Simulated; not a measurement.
A structure of (Y,La)N alloy cell LaYN2 (wurtzite start) off equilibrium:

```xyz
16
Lattice="7.9422 0.0000 0.0000 0.0000 6.8781 0.0000 0.0000 0.0000 5.9677" Properties=species:S:1:pos:R:3 pbc="T T T"
Y      0.0000     2.2927    -0.0527
Y      3.9711     2.2927    -0.0527
Y      1.9856     5.7318    -0.0527
Y      5.9566     5.7318    -0.0527
La     1.9855     1.1464     2.9084
La     5.9566     1.1464     2.9084
La     3.9711     4.5854     2.9084
La     0.0000     4.5854     2.9084
N      0.0000     2.2927     2.1854
N      3.9711     2.2927     2.1854
N      1.9856     5.7318     2.1854
N      5.9566     5.7318     2.1854
N      1.9855     1.1464     5.4143
N      5.9566     1.1464     5.4143
N      3.9711     4.5854     5.4143
N      0.0000     4.5854     5.4143
```

Computed with PBE (plane waves to 420 eV, PAW). Scalar-relativistic, without spin–orbit coupling. Its k-point mesh 3×4×4, Fermi–Dirac width 0.01 eV.

Problem. What forces act on the atoms (eV/Å, in the order given), and what is the pressure?

Solution. 
| atom | Fx | Fy | Fz |
|---|---|---|---|
| Y1 | 0.000 | 0.000 | 0.156 |
| Y2 | 0.000 | 0.000 | 0.156 |
| Y3 | 0.000 | 0.000 | 0.156 |
| Y4 | 0.000 | 0.000 | 0.156 |
| La5 | 0.000 | 0.001 | -0.454 |
| La6 | 0.000 | 0.001 | -0.454 |
| La7 | 0.000 | 0.001 | -0.454 |
| La8 | 0.000 | 0.001 | -0.454 |
| N9 | 0.000 | -0.001 | 0.407 |
| N10 | 0.000 | -0.001 | 0.407 |
| N11 | 0.000 | -0.001 | 0.407 |
| N12 | 0.000 | -0.001 | 0.407 |
| N13 | 0.000 | 0.000 | -0.110 |
| N14 | 0.000 | 0.000 | -0.110 |
| N15 | 0.000 | 0.000 | -0.110 |
| N16 | 0.000 | 0.000 | -0.110 |

Pressure: -1.25 GPa.
